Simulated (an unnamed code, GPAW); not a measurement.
A GPAW input for a self-consistent single point of Cu3N (Pm-3m, 4 atoms in the cell) (DFT PBEsol, plane waves, GPAW PAW datasets PBEsol (made by gpaw-setup)):

```python
from ase import Atoms
from ase.units import GPa
from gpaw import GPAW, PW

atoms = Atoms(['Cu', 'Cu', 'Cu', 'N'],
              cell=[[3.836072, 0.000000, 0.000000],
                    [0.000000, 3.836072, 0.000000],
                    [0.000000, 0.000000, 3.836072]],
              positions=[[0.000000, 0.000000, 1.918036],
                         [1.918036, 0.000000, 0.000000],
                         [0.000000, 1.918036, 0.000000],
                         [0.000000, 0.000000, 0.000000]],
              pbc=True)

calc = GPAW(mode=PW(900),
            xc='PBEsol',
            kpts=(7, 7, 7),
            occupations={'name': 'methfessel-paxton', 'width': 0.272, 'order': 0},
            nbands=-8,
            convergence={'density': 1e-05, 'energy': 1e-05, 'bands': -6},
            symmetry={'symmorphic': False, 'tolerance': 0.0005},
            maxiter=150)

atoms.calc = calc

energy = atoms.get_potential_energy()
print('Energy (eV):', round(energy, 6))
forces = atoms.get_forces()
print('Forces (eV/Ang):')
print(forces.round(5))
stress = atoms.get_stress()
print('Stress (GPa, Voigt):', (stress / GPa).round(4))
```

Q: Write the same calculation as an input for the unnamed code.

A: One input that does it (others would too):

Unnamed-code input:
```yaml
# Cu3N
crystal:
  lattice:
    - [3.836072, 0.000000, 0.000000]
    - [0.000000, 3.836072, 0.000000]
    - [0.000000, 0.000000, 3.836072]
  atoms:
    - { symbol: Cu, position: [0.000000, 0.000000, 0.500000] }
    - { symbol: Cu, position: [0.500000, 0.000000, 0.000000] }
    - { symbol: Cu, position: [0.000000, 0.500000, 0.000000] }
    - { symbol: N, position: [0.000000, 0.000000, 0.000000] }
kpoints:
  mp_grid: { grid: [7, 7, 7] }
hamiltonian:
  xc: pbesol
  pseudopotentials: { paw: { folder: ./paw }, kind: paw }
scf:
  occupations: { method: gaussian, width: 0.02 Ry }
output:
  forces: true
  eigenvalues: true
  stress: true
```

Basis, cutoffs, solver keys and any potentials are the target program's own. This input uses DFT, PBEsol, plane waves, PAW files made with PBE. The width in Ry is rounded to four decimals.

The starting cell comes from a database of computed structures (which also holds hypothetical and non-ambient phases and stackings), without a prior relaxation at this level. Its lattice was rescaled by a random factor within 2.5 % of one.
